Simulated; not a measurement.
OH on the 1x1 (110) surface of bcc W, one in a 1x1 cell, energies for each (7.2 Å²). Energies are against H2O(g) − ½ H2(g), without zero-point or thermal terms; each row is named by its start.

Computed with PBE (plane waves to 420 eV, PAW).

Model: slab of 4 W atoms, 6.6 Å thick at the start under the adsorbate (thin: gaps and levels are the slab's own), 12x12x1 mesh, Fermi-Dirac 0.1 eV, dipole correction, 2 atoms held, the rest relaxed; each run with such symmetry as its start has; spin only in the run from the top site (a dash marks runs without spin), no spin-orbit, no U, no dispersion correction.

A negative adsorption energy means that the adsorbate is more stable on the surface than in its reference. Heights count from the host atoms within 0.3 Å of the top one.

| starting site | E_ads (eV) | height (Å) | nearest host atom (Å) | bonded to | Δ work function (eV) | lateral drift (Å) | moment (μB) |
|---|---|---|---|---|---|---|---|
| top W | -0.73 | 1.92 | W 1.92 | W | -0.21 | 0.1 | 0.0 |
| hollow W-W-W | -0.93 | 1.67 | W 2.17 | 2 W | -1.44 | 1.0 | – |
| bridge W-W (span 2.8 Å) | -0.93 | 1.67 | W 2.17 | 2 W | -1.46 | 0.0 | – |
| bridge W-W (span 3.2 Å) | -0.93 | 1.67 | W 2.17 | 2 W | -1.47 | 1.4 | – |
